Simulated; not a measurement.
**A computed series for CdI2: response to strain**

The reference is CdI2 in the CdI2 type structure (space group P-3m1, No. 164; layered, stacked along the Cartesian z axis).

```yaml
crystal:
  lattice:
    - [4.15270, 0.00000, 0.00000]
    - [-2.07635, 3.59635, 0.00000]
    - [0.00000, 0.00000, 6.55084]
  atoms:
    - { symbol: Cd, position: [0.00000, 0.00000, 0.00000] }
    - { symbol: I, position: [0.66667, 0.33333, 0.26119] }
    - { symbol: I, position: [0.33333, 0.66667, 0.73881] }
```

Cartesian axes are those of the cell as printed.

Strains are applied to the cell and any free atomic positions relax.

Level of theory: PBEsol-D3(BJ), PAW, 420 eV (without spin-orbit coupling).

Notes on the quantities. energy relative to the base: free energy F.

```csv
uniaxial strain ε_xx (%),energy relative to the base (meV/atom)
0,0.0
0.5,0.1
1,0.5
1.5,1.1
2,?
2.5,3.0
3,4.2
```

Question: Fit ΔE = Aε² + Bε³ (ε in %) to the rows shown and predict the withheld row.

Answer: Least squares on the printed values gives A = 0.521 and B = -0.018 meV/atom (largest residual 0.0 meV/atom); this predicts 1.9 meV/atom, and the run gives 1.9 meV/atom, in agreement.

Stability against distortions was not tested.
